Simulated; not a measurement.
A self-consistent single point of CdSe (P3m1, 4 atoms in the cell) with the unnamed code.

Level of theory: PBEsol, default PAW files made with PBE (plane waves; the unnamed code).

The change in words: lattice scaled by 0.98; kpoints.mp_grid.grid: 7 7 4 → 6 6 3. Reference geometry:
```
CdSe
1.0
    2.14355    -3.71274     0.00000
    2.14355     3.71274     0.00000
    0.00000     0.00000     6.98897
Cd Se
2 2
Cartesian
  2.14355  -1.23758   3.54448
  2.14355   1.23758   0.00000
  2.14355  -1.23758   6.12234
  2.14355   1.23758   2.62785
```

Reference input (self-consistent single point, DFT, PBEsol, plane waves, default PAW files made with PBE): basis.ecutwfc = 420 eV; kpoints.mp_grid.grid = 7 7 4; hamiltonian.xc = pbesol; hamiltonian.pseudopotentials = {kind: paw} (the program's default PAW files); scf.occupations.method = fermi_dirac; scf.occupations.width = 0.05 eV. This run's input differs from it in these lines:

Unnamed-code input:
```diff
@@ -3,5 +3,5 @@
   lattice:
-    - [2.14355000, -3.71273800, 0.00000000]
-    - [2.14355000, 3.71273800, 0.00000000]
-    - [0.00000000, 0.00000000, 6.98897000]
+    - [2.10067900, -3.63848300, 0.00000000]
+    - [2.10067900, 3.63848300, 0.00000000]
+    - [0.00000000, 0.00000000, 6.84919100]
   atoms:
@@ -15,3 +15,3 @@
   mp_grid:
-    grid: [7, 7, 4]
+    grid: [6, 6, 3]
 hamiltonian:
```

Log, with long lists cut:

```
SCF iter   1: F=—  HF=-27218.703781 eV  |F-HF|=—  |Δ(HF+E_count)|=         —  Δρ=4.14e-3  dr2=2.00e-2  ethr=1.77e-3  ⟨swp⟩=6.4  Hψ=2763  notcnv=0  defer=4
all-band conjugate gradients solve this SCF's bands
preconditioner: auto → Resta (q_TF=auto, 2.563 Å⁻¹)
SCF iter   2: F=—  HF=-27218.698785 eV  |F-HF|=—  |Δ(HF+E_count)|=   5.00e-3  Δρ=1.58e-3  dr2=3.73e-3  ethr=2.78e-5  ⟨swp⟩=2.1  Hψ=1266  notcnv=0  defer=40
   [... lines left out ...]
SCF iter   4: F=—  HF=-27218.698127 eV  |F-HF|=—  |Δ(HF+E_count)|=   7.32e-5  Δρ=1.84e-4  dr2=4.41e-5  ethr=6.44e-7  ⟨swp⟩=2.0  Hψ=1002  notcnv=0  defer=40
SCF iter   5: F=—  HF=-27218.698178 eV  |F-HF|=—  |Δ(HF+E_count)|=   5.04e-5  Δρ=7.97e-5  dr2=9.21e-6  ethr=6.13e-8  ⟨swp⟩=2.0  Hψ=1173  notcnv=0  defer=40
SCF iter   6: F=—  HF=-27218.698185 eV  |F-HF|=—  |Δ(HF+E_count)|=   7.12e-6  Δρ=2.81e-5  dr2=7.83e-7  ethr=1.28e-8  ⟨swp⟩=2.0  Hψ=1173  notcnv=0  defer=40
SCF iter   7: F=-27218.698186 eV  HF=-27218.698186 eV  |F-HF|=3.59e-8  |Δ(HF+E_count)|=   1.70e-6  Δρ=6.77e-6  dr2=5.92e-8  ethr=1.39e-10  ⟨swp⟩=7.7  Hψ=3725  notcnv=0
SCF 1 converged in 7 iterations: F = -27218.698186 eV  dr2 = 5.92e-8
Free energy (F): -27218.698186 eV
Internal energy: -27218.698160 eV  (E = F + TS)
E sigma→0 (E₀):  -27218.698173 eV
Entropy (-TS):   -0.000026 eV (-0.007 meV/atom)
Fermi energy:    8.801752 eV
--- Forces (eV/Å), atoms counted from 1 ---
  atom   1  Cd    -0.00000000    -0.00000000    -0.38464935
  atom   2  Cd     0.00000000     0.00000000     0.07797703
  atom   3  Se    -0.00000000    -0.00000000     0.25582239
  atom   4  Se     0.00000000     0.00000000     0.05089392
--- Stress (GPa, compression-positive) ---
        4.038136       0.000000      -0.000000
        0.000000       4.038136       0.000000
       -0.000000       0.000000       5.321088
  P = ⅓ Tr σ = 4.4658 GPa (44.658 kbar)
  The stress holds the Pulay correction. Without it, at fixed plane waves, as pw.x and ABINIT print it: P = 4.4389 GPa
```

The run converged in 7 iterations. Against the reference run the free energy goes up by 26.5 meV/atom, the pressure goes from 0.64 to 4.47 GPa, the largest force goes from 0.332 to 0.385 eV/Å and the gap on the mesh goes from 0.547 to 0.674 eV.

The starting cell has typed, rounded lattice constants, without a prior relaxation at this level. Its lattice was rescaled by up to half a per cent. One atom was moved a little off its site on purpose. For this run, on top of that: lattice scaled by 0.98. With a pressure of about 4 GPa the cell is away from its equilibrium volume at this level. The unnamed code's pressure includes its estimate of the finite-basis (Pulay) stress.
